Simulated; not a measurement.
# One system, several functionals: LiCl (rock salt), {111} plane, cut in the gap of 1.49 Å between Cl and Li layers, slip along 1/2<112>

Plane waves (420 eV; r2SCAN 500 eV), PAW. Every level runs on PBE's geometry and lattice, references too; where a level's own lattice differs, its energies carry a bias. One fault in a tilted cell, atoms relaxed along the normal alone, height held. The relaxation kept the symmetry of its start, so a lower minimum of less symmetry isn't excluded. Γ-centred 8×8×2 mesh, Fermi-Dirac smearing of 0.05 eV. No spin-orbit coupling.

| level | highest fault energy of the shifts 1/6, 1/3, 1/2 and 2/3 (J/m²) | pressure of the bulk reference at PBE's lattice (GPa) | cost of a single point against PBEsol's (rough) |
|---|---|---|---|
| LDA | 0.30 | -3.5 | 1.0 |
| PBEsol | 0.35 | -1.6 | 1 |
| PBE | 0.34 | 0.0 | like PBEsol |
| r2SCAN | 0.38 | -0.7 | 2 |
